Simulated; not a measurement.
Consider this model of amorphous Au40Si10.

```yaml
crystal:
  lattice:
    - [9.63070, 0.76622, 0.60744]
    - [0.76622, 9.74032, 0.73068]
    - [0.60744, 0.73068, 9.92281]
  atoms:
    - { symbol: Au, position: [0.99079, 0.74708, 0.15565] }
    - { symbol: Au, position: [0.16049, 0.74409, 0.75111] }
    - { symbol: Au, position: [0.06252, 0.79454, 0.42612] }
    - { symbol: Au, position: [0.66106, 0.98853, 0.28649] }
    - { symbol: Au, position: [0.90092, 0.38208, 0.87986] }
    - { symbol: Au, position: [0.17466, 0.04508, 0.63862] }
    - { symbol: Au, position: [0.66154, 0.48028, 0.24084] }
    - { symbol: Au, position: [0.96063, 0.32157, 0.23753] }
    - { symbol: Au, position: [0.04497, 0.51973, 0.39605] }
    - { symbol: Au, position: [0.79514, 0.72570, 0.39667] }
    - { symbol: Au, position: [0.64944, 0.32750, 0.67487] }
    - { symbol: Au, position: [0.44636, 0.07419, 0.48991] }
    - { symbol: Au, position: [0.71486, 0.94420, 0.58247] }
    - { symbol: Au, position: [0.73950, 0.73121, 0.04737] }
    - { symbol: Au, position: [0.42706, 0.38707, 0.46774] }
    - { symbol: Au, position: [0.69702, 0.22123, 0.41313] }
    - { symbol: Au, position: [0.96640, 0.07428, 0.44491] }
    - { symbol: Au, position: [0.25069, 0.17539, 0.01571] }
    - { symbol: Au, position: [0.32710, 0.57009, 0.24156] }
    - { symbol: Au, position: [0.94882, 0.30043, 0.61114] }
    - { symbol: Au, position: [0.86834, 0.68185, 0.75939] }
    - { symbol: Au, position: [0.36897, 0.23939, 0.72775] }
    - { symbol: Au, position: [0.87212, 0.08253, 0.82980] }
    - { symbol: Au, position: [0.01238, 0.04349, 0.15877] }
    - { symbol: Au, position: [0.51762, 0.27691, 0.94885] }
    - { symbol: Au, position: [0.17865, 0.94028, 0.92054] }
    - { symbol: Au, position: [0.17761, 0.55383, 0.98701] }
    - { symbol: Au, position: [0.56998, 0.60444, 0.52962] }
    - { symbol: Au, position: [0.46402, 0.25301, 0.22800] }
    - { symbol: Au, position: [0.33763, 0.81733, 0.50813] }
    - { symbol: Au, position: [0.44951, 0.90457, 0.74808] }
    - { symbol: Au, position: [0.52212, 0.75789, 0.26628] }
    - { symbol: Au, position: [0.54365, 0.97796, 0.01925] }
    - { symbol: Au, position: [0.75316, 0.22575, 0.09963] }
    - { symbol: Au, position: [0.19392, 0.24380, 0.40450] }
    - { symbol: Au, position: [0.13497, 0.47208, 0.70702] }
    - { symbol: Au, position: [0.63004, 0.51639, 0.95592] }
    - { symbol: Au, position: [0.40609, 0.53500, 0.78426] }
    - { symbol: Au, position: [0.41085, 0.73146, 0.99625] }
    - { symbol: Au, position: [0.31139, 0.00206, 0.26050] }
    - { symbol: Si, position: [0.79393, 0.45226, 0.44998] }
    - { symbol: Si, position: [0.95632, 0.90451, 0.66352] }
    - { symbol: Si, position: [0.92470, 0.52644, 0.05715] }
    - { symbol: Si, position: [0.61664, 0.68893, 0.73976] }
    - { symbol: Si, position: [0.11573, 0.21362, 0.81223] }
    - { symbol: Si, position: [0.81010, 0.96550, 0.06349] }
    - { symbol: Si, position: [0.22457, 0.35964, 0.16545] }
    - { symbol: Si, position: [0.25462, 0.59365, 0.50390] }
    - { symbol: Si, position: [0.22011, 0.82783, 0.16372] }
    - { symbol: Si, position: [0.61205, 0.08443, 0.77941] }
```

Method: PBE, scalar-relativistic without spin-orbit coupling (plane waves to 420 eV, PAW). Neutral PBE cell, which sets pressure, energy and levels at the fixed, already relaxed geometry: sampling: a 2×2×2 Γ-centred mesh; Fermi-Dirac width 0.1 eV; no spin polarisation.

It comes from a melt-quench run on a machine-learned potential (CHGNet), relaxed afterwards by DFT. The hot cell started wider than the set density and was brought back towards it in steps. It is the lowest in DFT energy of 3 quenches. It is a model cell: composition and starting density were chosen by hand, and all elements were melted together. No dispersion term was used. Its density started from a set value of 16.04 and ended at 14.78 g/cm³. Cooling (nominally 84 K/ps over its main leg) ran many orders faster than in experiment, which tends to leave more defects and strain. A cell of this size samples the disorder only roughly. Volume and shape were free in the relaxation.

Q: Give the pressure and the spacing of the highest filled and lowest empty levels.

A: 
| Quantity | Result |
|---|---|
| Pressure on a 2×2×2 Γ-centred mesh | 0.87 GPa |
| Largest force and stress component on that mesh (the relaxation ran on one k-point at (1/4, 1/4, 1/4)) | 0.29 eV/Å and 1.6 GPa |
| Gap on a 2×2×2 Γ-centred mesh (PBE) | none: the bands overlap by 0.23 eV (a metal) |

Bonds are counted up to Au-Au 3.36 Å, Au-Si 2.90 Å, Si-Si 2.66 Å.
